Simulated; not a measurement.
**Cs2AgBiBr6: band gap against strain**

Cs2AgBiBr6 (Fm-3m, 37.815 Å³/atom and stress up to 0.01 GPa in the relaxed cell) under an equal strain ε in the (001) plane with the normal axis free, as in a coherent film. PBE in a plane-wave DFT program (PAW, default set), 420 eV, 5×5×5 Γ-centred mesh, Fermi-Dirac smearing 0.05 eV; ions are relaxed, or left where forces stay under 0.02 eV/Å, within the symmetry of each cell. Against the start cell, which lies near the measured one, the relaxed cell differs by 6.7 % in volume; the values below rest on it. Gaps are the smallest over the k-mesh and a band path, without spin-orbit coupling; in all rows the valence edge lies at about 0.6 Å⁻¹ from Γ and the conduction edge at about 0.5 Å⁻¹ from Γ.

Here s stands for strain and Eg for gap.

```
strain (%)  gap (eV)
----------  --------
-3.00              ?
-2.25           1.17
-1.50           1.23
-0.75           1.28
0.00            1.33
```

### Question
Using a straight line, estimate the missing Eg at s = -3.00 from the other rows, showing the fit.

### Answer
Means: s -1.1250, Eg 1.252. About the means, the sum of products is 0.19875 and the sum of squares of s is 2.8125; the slope is their ratio. Least squares gives Eg = 1.332 + 0.0707·s. Residuals (row less fit): -0.003, 0.004, 0.001, -0.002; standard error 0.004 (degrees of freedom: 2). Over these rows the gap moves by 7.1 ± 0.2 eV per unit strain. At the withheld row, Eg = 1.332 + 0.0707 × (-3.00) = 1.120 eV. The calculation gives 1.12 eV, which the fit meets to the printed digits. The row lies outside the fitted rows, so this is an extrapolation. The scatter of the fitted rows lies at the last printed digit.

With Pb, Bi, Tl or Hg spin-orbit coupling changes such a gap by tenths of an eV. The primitive cell can neither tilt nor turn polar against its symmetry, as such crystals can under strain. The start is a measured cell from the literature; how it stands against other phases or cation orders wasn't checked. Spin-orbit coupling is left out, which can shift this property for Cs2AgBiBr6. Rows are the converged runs of the series near zero and its far end; series whose fitted rows scatter by over a few per cent of the range, as at a crossing or softening among them, aren't shown in this form, nor equations of state whose B0' disagrees with the runs' pressures. Most that stay on the fit to the last digits aren't either.
